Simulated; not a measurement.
Response to strain in MgB2

The reference is MgB$_{2}$ (space group P6/mmm, No. 191; a = 3.0753 Å, c = 3.5248 Å; relaxed with 0.1 eV smearing). Axes: x lies along a and z along c of the hexagonal cell.

Strains are applied to the cell and any free atomic positions relax; under biaxial strain the out-of-plane vector relaxes too; under stress the whole cell relaxes.

Computed with an electronic-structure code, PBE, PAW, cutoff 420 eV, without spin-orbit coupling.

Notes on the quantities. pressure: mean of the normal stresses, compression positive.

| variant | pressure | volume per atom |
|---|---|---|
| base | 0.0 GPa | 9.62 Å³ |
| biaxial strain −1.13 %, plane normal [001], relaxed out of plane | 3.8 GPa | 9.43 Å³ |
| biaxial strain −0.61 %, plane normal [001], relaxed out of plane | 2.0 GPa | 9.52 Å³ |
| biaxial strain +0.42 %, plane normal [001], relaxed out of plane | -1.3 GPa | 9.69 Å³ |
| biaxial strain +4.84 %, plane normal [001], relaxed out of plane | -12.5 GPa | 10.43 Å³ |
| isotropic strain −5.37 % | 33.9 GPa | 8.15 Å³ |
| isotropic strain −1.45 % | 7.2 GPa | 9.21 Å³ |
| isotropic strain +1.84 % | -7.5 GPa | 10.16 Å³ |
| isotropic strain +4.79 % | -16.5 GPa | 11.07 Å³ |
| uniaxial stress, 5 GPa compression along z | – | 9.47 Å³ |

Stability under load was not tested beyond the relaxation. All final runs are without spin polarisation.
